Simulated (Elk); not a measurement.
Elk run on MnAs (P6_3/mmc, 4 atoms in the cell): self-consistent single point.

Computed with PBE, all-electron FP-LAPW, Elk's shipped species files, APW+lo basis with extra local orbitals in Elk.

The change in words: lattice scaled by 0.98. Reference geometry:
```
CELL_PARAMETERS angstrom
      3.70738     0.00000     0.00000
     -1.85369     3.21069     0.00000
      0.00000     0.00000     5.65507
ATOMIC_POSITIONS crystal
  Mn 0.00000 0.00000 0.00000
  Mn 0.00000 0.00000 0.50000
  As 0.66667 0.33333 0.75000
  As 0.33333 0.66667 0.25000
```
Moments meant for the start (each program seeds them in its own way; μB, in the order of the atoms Mn Mn As As): 4.0 4.0 0.0 0.0.

Reference input (self-consistent single point, DFT, PBE, all-electron FP-LAPW, Elk's shipped species files, APW+lo basis with extra local orbitals): xctype = 20; spinpol = true; rgkmax = 8; swidth = 0.00367493 Ha; ngridk = 7 7 4; reducebf = 0.8; tforce = true; gmaxvr = 18 1/bohr; lmaxapw = 10; lmaxo = 8; nxlo = 2; lorbcnd = true. This run's input differs from it in these lines:

```diff
@@ -52,8 +52,8 @@
 scale
-  7.005936626
+  6.86581727
 
 avec
-    1.0000000000   -0.0000000002    0.0000000000
-   -0.4999999998    0.8660254039    0.0000000000
-    0.0000000000    0.0000000000    1.5253529295
+    1.0000000000   -0.0000000021    0.0000000000
+   -0.4999999981    0.8660254049    0.0000000000
+    0.0000000000    0.0000000000    1.5253531561
```

Output, abridged:

```
│ Self-consistent loop started │
│ Loop number : 1 │
 total energy                :     -6855.06888688
 total moment                :    5.333452520
│ Loop number : 2 │
 total energy                :     -6854.82421999
 total moment                :    5.346153915
RMS change in Kohn-Sham potential (target) :    3.900107355     (  0.1000000000E-05)
Absolute change in total energy (target)   :   0.2446668919     (  0.1000000000E-03)
│ Loop number : 3 │
 total energy                :     -6875.83408444
 total moment                :    3.188296493
RMS change in Kohn-Sham potential (target) :    2.508583580     (  0.1000000000E-05)
   [... lines left out ...]
│ Loop number : 26 │
 total energy                :     -6839.61644889
 total moment                :    5.530905811
RMS change in Kohn-Sham potential (target) :   0.1715085106E-05 (  0.1000000000E-05)
Absolute change in total energy (target)   :   0.1726608389E-05 (  0.1000000000E-03)
│ Loop number : 27 │
 total energy                :     -6839.61635490
 total moment                :    5.529830675
RMS change in Kohn-Sham potential (target) :   0.5960593136E-06 (  0.1000000000E-05)
Absolute change in total energy (target)   :   0.9441984184E-04 (  0.1000000000E-03)
Convergence targets achieved

│ Loop number : 28 │

Energies :
 Fermi                       :     0.327824080724
 xc effective B-field        :    -0.296985138090
 external B-field            :      0.00000000000
 total energy                :     -6839.61648977
 (external B-field energy excluded from total)

Density of states at Fermi energy :    76.20186003
 (states/Hartree/unit cell)

Estimated indirect band gap :   0.1762258054E-02
 from k-point      1 to k-point      4
Estimated direct band gap   :   0.6878661531E-02
 at k-point     21

Charges :
 core                        :    56.00000000
 valence                     :    60.00000000
 interstitial                :    6.249843143
 muffin-tins (core leakage)
  species :    1 (Mn)
   atom    1                 :    23.63286676     (  0.8949285757E-11)
   [... lines left out ...]
 total moment                :    5.529798352
   [... lines left out ...]
   total force               :    -0.00000000    0.00000000    0.00000000
   total magnitude           :     0.00000000
  atom :    2
   Hellmann-Feynman          :     0.00000000   -0.00000000   -0.00000000
   IBS                       :    -0.00000000    0.00000000    0.00000000
   total force               :     0.00000000   -0.00000000   -0.00000000
   total magnitude           :     0.00000000
```

The run converged in 28 iterations. The count includes the last loop, which Elk runs after its targets are met. Against the reference run the free energy goes down by 15.7 meV/atom and the size of the net moment goes from 1.52 to 1.38 μB/atom.

The starting cell comes from a database of computed structures (which also holds hypothetical and non-ambient phases and stackings), without a prior relaxation at this level. Its lattice was rescaled by a random factor within 2.5 % of one. For this run, on top of that: lattice scaled by 0.98. The magnetic order is the one reached from the typed start; others were not searched systematically. Values depend on the basis (sphere radii, cutoffs, local orbitals), which need not be converged. The log's line on a gap gives a spacing of levels on this mesh, which the program prints for metals too.

Cost on one core of a shared machine: roughly 8 min.
